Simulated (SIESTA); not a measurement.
# SIESTA run on a (100) slab of ZnS (cut from a parent of space group no. 186; 16 atoms in the cell): self-consistent single point

Computed with SIESTA with GGA PBE, numerical atomic orbitals DZP, PseudoDojo PBE standard norm-conserving potentials (rewritten from UPF to PSML).

Input:

```
# files in the folder: Zn.psml S.psml (PseudoDojo PBE standard)
SystemName  ZnS
SystemLabel siesta

NumberOfAtoms                16
NumberOfSpecies              2
%block ChemicalSpeciesLabel
  1 30 Zn
  2 16 S
%endblock ChemicalSpeciesLabel
LatticeConstant              3.784868 Ang
%block LatticeVectors
     1.000000000    0.000000000    0.000000000
     0.000000000    1.639071957    0.000000000
     0.000000000    0.000000000    6.601656914
%endblock LatticeVectors
AtomicCoordinatesFormat      Ang
%block AtomicCoordinatesAndAtomicSpecies
     1.366757468    0.000868514    6.999989933  1
     3.259191468    3.102704014    8.098691914  1
     3.259191468    0.000868514   10.295995930  1
     1.366757468    3.102704014   11.394597965  1
     1.366757468    0.000868514   13.591901981  1
     3.259191468    3.102704014   14.690504016  1
     3.259191468    0.000868514   16.887808032  1
     1.366757468    3.102704014   17.986410067  1
     1.366757468    2.325508111    6.999989933  2
     3.259191468    5.427343611    8.098691914  2
     3.259191468    2.325508111   10.295995930  2
     1.366757468    5.427343611   11.394597965  2
     1.366757468    2.325508111   13.591901981  2
     3.259191468    5.427343611   14.690504016  2
     3.259191468    2.325508111   16.887808032  2
     1.366757468    5.427343611   17.986410067  2
%endblock AtomicCoordinatesAndAtomicSpecies

XC.functional                GGA
XC.authors                   PBE
PAO.BasisSize                DZP
PAO.EnergyShift              0.01 Ry
MeshCutoff                   400 Ry
%block kgrid.MonkhorstPack
    5   0   0  0.0
    0   3   0  0.0
    0   0   1  0.0
%endblock kgrid.MonkhorstPack
OccupationFunction           FD
ElectronicTemperature        100.0 meV

MaxSCFIterations             150
SCF.Mixer.Method             Pulay
SCF.Mixer.Weight             0.2
SCF.Mixer.History            8
SCF.DM.Tolerance             1.0E-05
Diag.ParallelOverK           true
WriteForces                  true
```

The program printed (abridged):

```
reinit: Reading from file input.fdf

reinit: System Name: ZnS
reinit: System Label: siesta

coor:   Atomic-coordinates input format  =     Cartesian coordinates
coor:                                          (in Angstroms)

siesta: Atomic coordinates (Bohr) and species
siesta:      2.58280   0.00164  13.22806  1        1
siesta:      6.15898   5.86326  15.30431  1        2
siesta:      6.15898   0.00164  19.45661  1        3
siesta:      2.58280   5.86326  21.53267  1        4
siesta:      2.58280   0.00164  25.68497  1        5
siesta:      6.15898   5.86326  27.76103  1        6
siesta:      6.15898   0.00164  31.91333  1        7
siesta:      2.58280   5.86326  33.98939  1        8
siesta:      2.58280   4.39457  13.22806  2        9
siesta:      6.15898  10.25619  15.30431  2       10
siesta:      6.15898   4.39457  19.45661  2       11
siesta:      2.58280  10.25619  21.53267  2       12
siesta:      2.58280   4.39457  25.68497  2       13
siesta:      6.15898  10.25619  27.76103  2       14
siesta:      6.15898   4.39457  31.91333  2       15
siesta:      2.58280  10.25619  33.98939  2       16

siesta: System type = slab

initatomlists: Number of atoms, orbitals, and projectors:     16   256   288

siesta: ******************** Simulation parameters ****************************
redata: Spin configuration                          = none
redata: Time-Reversal Symmetry                      = T
redata: Number of Atomic Species                    =        2
redata: Mesh Cutoff                                 =   400.0000 Ry
redata: Net charge of the system                    =     0.0000 |e|
redata: Min. number of SCF Iter                     =        0
redata: Max. number of SCF Iter                     =      150
redata: SCF convergence failure will abort job
redata: SCF mix quantity                            = Hamiltonian
redata: Mix DM or H after convergence               =   F
   [... lines left out ...]
diag: Parallel distribution                         =     1 x     1
diag: Used triangular part                          = Lower
diag: Absolute tolerance                            =  0.100E-15
diag: Orthogonalization factor                      =  0.100E-05
diag: Memory factor                                 =  1.0000

superc: Internal auxiliary supercell:     5 x     5 x     1  =      25
superc: Number of atoms, orbitals, and projectors:    400   6400   7200

                        Single-point calculation

superc: Internal auxiliary supercell:     5 x     5 x     1  =      25
superc: Number of atoms, orbitals, and projectors:    400   6400   7200

outcell: Unit cell vectors (Ang):
        3.784868    0.000000    0.000000
        0.000000    6.203671    0.000000
        0.000000    0.000000   24.986400

outcell: Cell vector modules (Ang)   :    3.784868    6.203671   24.986400
outcell: Cell angles (23,13,12) (deg):     90.0000     90.0000     90.0000
outcell: Cell volume (Ang**3)        :    586.6826
new_DM -- step:     1
Initializing Density Matrix...

Attempting to read DM from file... Failed...
DM filled with atomic data:

InitMesh: MESH = 48 x 80 x 320 = 1228800
InitMesh: Mesh cutoff (required, used) =   400.000   444.512 Ry

stepf: Fermi-Dirac step function
        iscf     Eharris(eV)        E_KS(eV)     FreeEng(eV)     dDmax    Ef(eV) dHmax(eV)
   scf:    1   -47440.163951   -47734.925612   -47734.976506  1.097891  0.300415 39.969651
   scf:    2   -47966.797714   -47878.047793   -47878.047797  0.938072 -1.853841 13.325761
   scf:    3   -47896.512720   -47888.843424   -47888.843433  0.204338 -2.076097  4.899788
   scf:    4   -47891.259696   -47890.295723   -47890.295747  0.087621 -2.226031  1.747432
   scf:    5   -47890.473169   -47890.413665   -47890.413701  0.038116 -2.366272  0.381019
   scf:    6   -47890.431990   -47890.425812   -47890.425853  0.063077 -2.568394  0.172216
   scf:    7   -47890.430547   -47890.428533   -47890.428576  0.005449 -2.587458  0.086994
   scf:    8   -47890.428976   -47890.428985   -47890.429028  0.003375 -2.577995  0.051374
   scf:    9   -47890.429198   -47890.429117   -47890.429161  0.002458 -2.586702  0.005856
   scf:   10   -47890.429124   -47890.429121   -47890.429164  0.000340 -2.587919  0.002351
   scf:   11   -47890.429122   -47890.429121   -47890.429165  0.000114 -2.588322  0.000675
   scf:   12   -47890.429122   -47890.429122   -47890.429165  0.000094 -2.588251  0.000195
   scf:   13   -47890.429122   -47890.429122   -47890.429165  0.000011 -2.588257  0.000108
   scf:   14   -47890.429122   -47890.429122   -47890.429165  0.000011 -2.588292  0.000058
   scf:   15   -47890.429122   -47890.429122   -47890.429165  0.000009 -2.588314  0.000019
SCF Convergence by DM+H criterion
max |DM_out - DM_in|         :     0.0000088665
max |H_out - H_in|      (eV) :     0.0000185034
SCF cycle converged after 15 iterations

Using DM_out to compute the final energy and forces

siesta: E_KS(eV) =           -47890.4291

siesta: E_KS - E_eggbox =    -47890.4291

siesta: Atomic forces (eV/Ang):
     1   -0.000172    1.069867    1.314560
     2    0.001093   -0.732741   -0.218884
     3   -0.000005    0.217210    0.238777
     4   -0.001351   -0.135751   -0.083043
     5   -0.001393   -0.135787    0.082982
     6    0.000070    0.217333   -0.238825
     7    0.001067   -0.732623    0.218561
     8   -0.000172    1.070036   -1.314218
     9   -0.000186   -0.258208   -0.680369
    10   -0.000462   -0.293261   -0.932597
    11    0.000507    0.083334    0.243496
    12    0.000591    0.022561   -0.165479
    13    0.000590    0.022556    0.165468
    14    0.000512    0.083341   -0.243599
    15   -0.000432   -0.293380    0.932285
    16   -0.000185   -0.258405    0.680742
   Tot    0.000071   -0.053917   -0.000142
   Max    1.314560
   Res    0.463957    sqrt( Sum f_i^2 / 3N )
   Max    1.314560    constrained

Stress tensor Voigt[x,y,z,yz,xz,xy] (kbar):       -3.70        4.23       -4.34        0.00       -0.00       -0.00
(Free)E + p*V (eV/cell)   -47889.9638
Target enthalpy (eV/cell)   -47890.4292

siesta: Program's energy decomposition (eV):
siesta: Ebs     =     -7431.668344
siesta: Eions   =     56310.796765
siesta: Ena     =      2867.877002
siesta: Ekin    =     21042.383010
siesta: Enl     =    -10185.924384
siesta: Eso     =         0.000000
siesta: Edftu   =         0.000000
siesta: DEna    =       252.805952
siesta: DUscf   =        31.001841
siesta: DUext   =         0.000000
siesta: Ex      =     -5270.933135
siesta: Ec      =      -316.842642
siesta: Exc     =     -5587.775777
siesta: Eharris =    -47890.429122
siesta: Etot    =    -47890.429122
siesta: FreeEng =    -47890.429165

siesta: Atomic forces (eV/Ang):
siesta:      1   -0.000172    1.069867    1.314560
siesta:      2    0.001093   -0.732741   -0.218884
siesta:      3   -0.000005    0.217210    0.238777
siesta:      4   -0.001351   -0.135751   -0.083043
siesta:      5   -0.001393   -0.135787    0.082982
siesta:      6    0.000070    0.217333   -0.238825
siesta:      7    0.001067   -0.732623    0.218561
siesta:      8   -0.000172    1.070036   -1.314218
siesta:      9   -0.000186   -0.258208   -0.680369
siesta:     10   -0.000462   -0.293261   -0.932597
siesta:     11    0.000507    0.083334    0.243496
siesta:     12    0.000591    0.022561   -0.165479
siesta:     13    0.000590    0.022556    0.165468
siesta:     14    0.000512    0.083341   -0.243599
siesta:     15   -0.000432   -0.293380    0.932285
siesta:     16   -0.000185   -0.258405    0.680742
siesta: ----------------------------------------
siesta:    Tot    0.000071   -0.053917   -0.000142

siesta: Stress tensor (static) (eV/Ang**3):
siesta:    -0.002307   -0.000002   -0.000000
siesta:    -0.000002    0.002639    0.000000
siesta:    -0.000000    0.000000   -0.002712

siesta: Cell volume =        586.682567 Ang**3

siesta: Pressure (static):
siesta:                Solid            Molecule  Units
siesta:           0.00000864          0.00001127  Ry/Bohr**3
siesta:           0.00079330          0.00103453  eV/Ang**3
siesta:           1.27100251          1.65750727  kBar

siesta: Electric dipole (a.u.)  =    0.000000    0.000000    0.000017
siesta: Electric dipole (Debye) =    0.000000    0.000000    0.000043
```

The run converged in 15 iterations.

The starting cell comes from a database of computed structures (which also holds hypothetical and non-ambient phases and stackings), without a prior relaxation at this level. The slab is cut from that crystal, and its faces are unrelaxed. Its lattice was rescaled in the plane by a random factor within 2.5 % of one. Spin polarisation is off, though cut faces can carry moments; a gap of a slab can lie between surface states. Values carry the incompleteness of an atom-centred basis. Forces in this geometry exceed 1 eV/Å.

Cost on one core of a shared machine: roughly 40 s.
